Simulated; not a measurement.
**Computed paths: interstitial F in wurtzite ZnO, charge state -1**

Consider interstitial F in wurtzite ZnO, charge state -1. The numbers are results of PBE, PAW (plane waves to 420 eV), not measurements.

72-site cell at the relaxed PBE lattice, one k-point at (0.125, 0.250, 0.250), smearing 0.01 eV, spin-restricted, no finite-size correction. Energies are static. The charge state is imposed; whether it is stable for some Fermi level was not computed. Sites that were not tried may lie lower.

Barriers: single points on a 2×2×2 k-point mesh shifted by half a step along c at the bands' geometries.

```json
[
 {"Route": "one F atom jumps by itself", "Start site over the lowest site run (eV)": "0.00", "Hop (Å)": "3.28", "Forward barrier (eV)": "0.64", "Backward barrier (eV)": "0.64", "Neighbours at the start": "3 O at 2.41, 3 O at 2.53; 3 Zn at 2.04, 3 Zn at 2.57 Å", "Neighbours at the saddle": "O at 2.36, O at 2.46; Zn at 1.90, Zn at 2.03 Å", "Saddle order": "first order", "Forward, on the band's own sampling (eV)": "0.64"},
 {"Route": "one F atom jumps by itself", "Start site over the lowest site run (eV)": "0.12", "Hop (Å)": "2.51", "Forward barrier (eV)": "0.53", "Backward barrier (eV)": "0.53", "Neighbours at the start": "O at 2.48, 2 O at 2.52; Zn at 1.96, 2 Zn at 2.26, 2 Zn at 2.43 Å", "Neighbours at the saddle": "O at 2.36, O at 2.46; Zn at 1.90, Zn at 2.03 Å", "Saddle order": "not checked, on a symmetry element", "Forward, on the band's own sampling (eV)": "0.53"}
]
```

Paths come from climbing-image nudged elastic band runs.  The two saddle points have the same neighbours and nearly the same energy over the lowest site, so both routes seem to cross the same one. A further band (several atoms move together, F the farthest, 2.58 Å) gave 1.28 eV forward on its own sampling, 1.28 eV above the lowest site run, but the program raised a doubt about an end point of the band, so it is not taken as a result.

The whole set of runs took very roughly 3 core-hours.
